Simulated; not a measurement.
Band offsets of GaP less Si at a (110) junction, both in the zinc blende type on the lattice of Si, plain interfaces, from a 4/8 superlattice relaxed at PBE. Every level ran on that geometry; hybrids on coarser meshes.

Methods: PBE (plane waves to 420 eV, PAW); HSE06 (plane waves to 420 eV, PAW); HSE06 with spin-orbit coupling (plane waves to 420 eV, PAW). Geometries and values that name no level are of the first. Values not marked SOC have no spin–orbit coupling; PBE gaps are too small against experiment. Its k-point mesh 6×5×1, Fermi–Dirac width 0.01 eV. HSE06 ran on meshes of its own (5×4×5, 4×3×1, 4×3×4); its edges and gaps are taken over the mesh and over extra points off it, mostly where PBE has its edges.

```
level                     valence offset (eV)  conduction offset (eV)  alignment
------------------------  -------------------  ----------------------  ---------
PBE                                     -0.30                   +0.64     type I
HSE06 edges, PBE line-up                    …                       …          …
HSE06                                       …                       …          –
HSE06+SOC                                   …                       …          …
```

**Question.** Some entries are withheld; supply them.

**Answer.** 
- HSE06 edges, PBE line-up, valence offset (eV): -0.39
- HSE06 edges, PBE line-up, conduction offset (eV): +0.71
- HSE06 edges, PBE line-up, alignment: type I
- HSE06, valence offset (eV): -0.38
- HSE06, conduction offset (eV): +0.71
- HSE06+SOC, valence offset (eV): -0.37
- HSE06+SOC, conduction offset (eV): +0.71
- HSE06+SOC, alignment: type I

Against the last row, PBE's valence offset differs by +0.07 eV and its conduction offset by -0.07 eV (PBE less that row).
